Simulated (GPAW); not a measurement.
Worked example: self-consistent single point of InCuS2 (I-42d, 8 atoms in the cell) in GPAW.

Method of the run: PBE, GPAW PAW datasets PBE (gpaw-data 1.0.1) (plane waves; GPAW).

The change in words: lattice scaled by 0.98. Reference geometry:
```yaml
crystal:
  lattice:
    - [-2.80160, 2.80160, 5.64653]
    - [2.80160, -2.80160, 5.64653]
    - [2.80160, 2.80160, -5.64653]
  atoms:
    - { symbol: In, position: [0.50000, 0.50000, 0.00000] }
    - { symbol: In, position: [0.25000, 0.75000, 0.50000] }
    - { symbol: Cu, position: [0.75000, 0.25000, 0.50000] }
    - { symbol: Cu, position: [0.00000, 0.00000, 0.00000] }
    - { symbol: S, position: [0.87500, 0.90380, 0.52880] }
    - { symbol: S, position: [0.09620, 0.62500, 0.97120] }
    - { symbol: S, position: [0.37500, 0.34620, 0.47120] }
    - { symbol: S, position: [0.65380, 0.12500, 0.02880] }
```

Reference input (self-consistent single point, DFT PBE, plane waves, GPAW PAW datasets PBE (gpaw-data 1.0.1)): mode = pw; ecut = 850 eV; xc = PBE; kpts = 4 4 4; mesh shift (steps) = 0 0 0; occupations.name = fermi-dirac; occupations.width = 0.05 eV; nbands = -16; convergence.density = 1e-05 e/electron; symmetry.symmorphic = false; symmetry.tolerance = 0.0005; maxiter = 120. This run's input differs from it in these lines:

```diff
@@ -5,5 +5,5 @@
 atoms = Atoms(['In', 'In', 'Cu', 'Cu', 'S', 'S', 'S', 'S'],
-              cell=[[-2.801603, 2.801603, 5.646531],
-                    [2.801603, -2.801603, 5.646531],
-                    [2.801603, 2.801603, -5.646531]],
+              cell=[[-2.745571, 2.745571, 5.533600],
+                    [2.745571, -2.745571, 5.533600],
+                    [2.745571, 2.745571, -5.533600]],
               scaled_positions=[[0.500000, 0.500000, 0.000000],
```

Output, abridged:

```
     iter     time        total  log10-change:
                         energy   eigst   dens
iter:   1 --:--:--   -35.333562
iter:   2 --:--:--   -34.839537   -1.11  -1.23
iter:   3 --:--:--   -33.647911   -0.97  -1.25
iter:   4 --:--:--   -33.442219   -2.34  -1.42
iter:   5 --:--:--   -33.889217   -1.18  -1.51
iter:   6 --:--:--   -35.191350   -0.55  -1.70
iter:   7 --:--:--   -33.938185   -1.88  -1.73
iter:   8 --:--:--   -33.313903   -1.23  -1.96
iter:   9 --:--:--   -33.278133   -3.25  -2.41
iter:  10 --:--:--   -33.274732   -4.12  -2.53
iter:  11 --:--:--   -33.272859c  -4.13  -2.64
iter:  12 --:--:--   -33.272589c  -4.05  -2.95
   [... lines left out ...]
iter:  14 --:--:--   -33.272173c  -5.34  -3.12
iter:  15 --:--:--   -33.272197c  -5.61  -3.47
iter:  16 --:--:--   -33.272198c  -6.64  -3.51
iter:  17 --:--:--   -33.272211c  -6.02  -3.58
iter:  18 --:--:--   -33.272207c  -6.44  -3.87
iter:  19 --:--:--   -33.272212c  -6.19  -4.01
iter:  20 --:--:--   -33.272214c  -7.13  -4.45
iter:  21 --:--:--   -33.272214c  -8.19c -4.54
iter:  22 --:--:--   -33.272216c  -7.83c -4.57
iter:  23 --:--:--   -33.272219c  -7.62c -4.86
iter:  24 --:--:--   -33.272218c  -9.35c -4.88
iter:  25 --:--:--   -33.272217c  -8.51c -4.94
iter:  26 --:--:--   -33.272216c  -8.47c -5.08c
Converged after 26 iterations.

Dipole moment: (3.213097, -3.213097, -0.000000) |e|*Ang

Energy contributions relative to reference atoms: (reference = -453424.222593)

Kinetic:        +49.084812
Potential:      -48.500070
External:        +0.000000
XC:             -34.659482
Entropy (-ST):   -0.003311
Local:           +0.804180
SIC:             +0.000000
--------------------------
Free energy:    -33.273872
Extrapolated:   -33.272216

Showing only first 2 kpts
 Kpt  Band  Eigenvalues  Occupancy
  0    34      5.70335    1.79198
  0    35      5.72170    1.71297
  0    36      5.82977    0.81466
  0    37      7.75868    0.00000

  1    34      5.18615    1.99999
  1    35      5.56549    1.98537
  1    36      7.27041    0.00000
  1    37      8.04694    0.00000

Fermi level: 5.81102

Gap: 0.108 eV
Transition (v -> c):
   [... lines left out ...]
  2 Cu    0.00000    0.00000    0.00000
  3 Cu    0.00000    0.00000    0.00000
  4 S     0.06011    0.00000    0.00000
  5 S     0.00000   -0.06011   -0.00000
  6 S    -0.06011    0.00000    0.00000
  7 S     0.00000    0.06011   -0.00000

Stress tensor:
    -0.022297     0.000000     0.000000
     0.000000    -0.022297    -0.000000
     0.000000    -0.000000    -0.022271
Stress (GPa, Voigt): [-3.5724 -3.5724 -3.5683 -0.      0.      0.    ]
```

The run converged in 26 iterations. GPAW prints stress with tension positive. Against the reference run the free energy rises by 11.2 meV/atom, the pressure goes from -0.80 to 3.57 GPa and the largest force goes from 0.056 to 0.060 eV/Å.

The starting cell comes from a database of computed structures (which also holds hypothetical and non-ambient phases and stackings), without a prior relaxation at this level. Its lattice was rescaled by a random factor within 2.5 % of one. For this run, on top of that: lattice scaled by 0.98. Spin polarisation is off. With a pressure of about 4 GPa the cell is away from its equilibrium volume at this level. The run gives no clean gap (levels at the Fermi energy touch, overlap or are partly filled at this smearing), which alone does not show that the compound is a metal. The log's line on a gap gives a spacing of levels on this mesh, which the program prints for metals too.

Cost on one core of a shared machine: roughly 8 min.
